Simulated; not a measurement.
A self-consistent single point of HfGeSe (P4/nmm, 6 atoms in the cell) with the unnamed code.

Method: PBEsol with spin-orbit coupling, default PAW files made with PBE (plane waves; the unnamed code).

```yaml
crystal:
  lattice:
    - [3.74067, 0.00000, 0.00000]
    - [0.00000, 3.74067, 0.00000]
    - [0.00000, 0.00000, 8.30234]
  atoms:
    - { symbol: Hf, position: [0.00000, 0.50000, 0.73972] }
    - { symbol: Hf, position: [0.50000, 0.00000, 0.26028] }
    - { symbol: Ge, position: [0.00000, 0.00000, 0.00000] }
    - { symbol: Ge, position: [0.50000, 0.50000, 0.00000] }
    - { symbol: Se, position: [0.50000, 0.00000, 0.62159] }
    - { symbol: Se, position: [0.00000, 0.50000, 0.37841] }
```

Reference input (self-consistent single point, DFT, PBEsol, plane waves, default PAW files made with PBE): basis.ecutwfc = 420 eV; kpoints.mp_grid.grid = 9 9 4; hamiltonian.xc = pbesol; hamiltonian.pseudopotentials = {kind: paw} (the program's default PAW files); scf.occupations.method = fermi_dirac; scf.occupations.width = 0.1 eV. This run's input differs from it in these lines:

Unnamed-code input:
```diff
@@ -21,2 +21,5 @@
     kind: paw
+magnetization:
+  noncollinear: true
+  spin_orbit: true
 scf:
```

Output (repeated stretches shortened):

```
SCF iter   1: F=—  HF=-50607.495880 eV  |F-HF|=—  |Δ(HF+E_count)|=         —  Δρ=1.25e-1  dr2=8.17e1  dr2_m=0.00e0 (ungated)  ethr=3.10e-3  |M|=0.00e0 ∫|m|=0.00e0 μB  |m|>n=0.0e0 m-floor=0.0e0 τ_xc=0.0e0  β_m=0.30  ⟨swp⟩=5.1  Hψ=12132  notcnv=0  defer=32
all-band conjugate gradients solve this SCF's bands
preconditioner: auto → Kerker (q_TF=auto, 2.712 Å⁻¹)
spin=Noncollinear: Kerker preconditioning applied to the charge; magnetization (m_x, m_y, m_z) channels mix plain (no charge-response kernel on spin).
   [... lines left out ...]
SCF iter  13: F=—  HF=-50594.394808 eV  |F-HF|=—  |Δ(HF+E_count)|=   1.77e-8  Δρ=1.18e-5  dr2=1.82e-7  dr2_m=0.00e0 (ungated)  ethr=1.05e-9  |M|=0.00e0 ∫|m|=0.00e0 μB  |m|>n=0.0e0 m-floor=0.0e0 τ_xc=0.0e0  β_m=0.77  ⟨swp⟩=2.0  Hψ=5443  notcnv=0  defer=286
SCF iter  14: F=-50594.394807 eV  HF=-50594.394807 eV  |F-HF|=2.13e-8  |Δ(HF+E_count)|=   2.22e-7  Δρ=3.75e-6  dr2=2.25e-8  dr2_m=0.00e0 (ungated)  ethr=8.93e-11  |M|=0.00e0 ∫|m|=0.00e0 μB  |m|>n=0.0e0 m-floor=0.0e0 τ_xc=0.0e0  ⟨swp⟩=11.2  Hψ=14463  notcnv=0
SCF 1 converged in 14 iterations: F = -50594.394807 eV  dr2 = 2.25e-8
Magnetization: |M| = 0.0000 μB,  M = (+0.0000, +0.0000, +0.0000) μB
Absolute magnetization: 0.0000 μB (∫|m|)
  site 0: m = (+0.0000, +0.0000, +0.0000) μB, |m| = 0.0000 μB  (R = 1.16 Å)
  site 1: m = (+0.0000, +0.0000, +0.0000) μB, |m| = 0.0000 μB  (R = 1.16 Å)
  site 2: m = (+0.0000, +0.0000, +0.0000) μB, |m| = 0.0000 μB  (R = 1.09 Å)
  site 3: m = (+0.0000, +0.0000, +0.0000) μB, |m| = 0.0000 μB  (R = 1.09 Å)
  site 4: m = (+0.0000, +0.0000, +0.0000) μB, |m| = 0.0000 μB  (R = 1.16 Å)
  site 5: m = (+0.0000, +0.0000, +0.0000) μB, |m| = 0.0000 μB  (R = 1.16 Å)
Free energy (F): -50594.394807 eV
Internal energy: -50594.360604 eV  (E = F + TS)
E sigma→0 (E₀):  -50594.377706 eV
Entropy (-TS):   -0.034204 eV (-5.701 meV/atom)
Fermi energy:    15.707427 eV
   [... lines left out ...]
  atom   6  Se     0.00000000     0.00000000     0.06683025
--- Stress (GPa, compression-positive) ---
       -6.092414       0.000000       0.000000
        0.000000      -6.092414       0.000000
        0.000000       0.000000      -5.824285
  P = ⅓ Tr σ = -6.0030 GPa (-60.030 kbar)
  The stress holds the Pulay correction. Without it, at fixed plane waves, as pw.x and ABINIT print it: P = -6.0345 GPa
```

The run converged in 14 iterations. Against the reference run the pressure goes from -5.89 to -6.00 GPa and the largest force moves little (0.069 to 0.067 eV/Å).

The starting cell comes from a database of computed structures (which also holds hypothetical and non-ambient phases and stackings), without a prior relaxation at this level. Its lattice was rescaled by a random factor within 2.5 % of one. With a pressure of about -6 GPa the cell is away from its equilibrium volume at this level. The unnamed code's pressure includes its estimate of the finite-basis (Pulay) stress.

Cost on one core of a shared machine: roughly 2 min.
